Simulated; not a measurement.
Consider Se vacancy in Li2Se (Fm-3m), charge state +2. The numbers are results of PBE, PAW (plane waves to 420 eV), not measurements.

Cell of 96 host sites held at the relaxed PBE lattice; the Γ point alone; Fermi-Dirac width 0.01 eV, spin-restricted; finite-size errors left in. Static, classical nuclei. The charge state is imposed; whether it is stable for some Fermi level was not computed. Forms of the defect that were not tried may lie lower.

Barriers: single points on a 2×2×2 k-point mesh shifted by half a step at the bands' geometries.

The step: a nearby Se atom hops onto the vacant site; the atom moves 4.22 Å along (0.00, -0.50, 0.50) of the unit cell; the moving atom starts with neighbours 2 Li at 2.48, 6 Li at 2.63 Å and ends with 2 Li at 2.48, 6 Li at 2.63 Å.

Predict the migration barrier of this step from PBE, PAW.

1.85 eV, the same both ways. At the saddle the moving atom has neighbours 2 Li at 2.28, 2 Li at 2.77, 2 Li at 2.80 Å. The saddle point's order was not checked, and it lies on a symmetry element of the cell, where a band can be held.
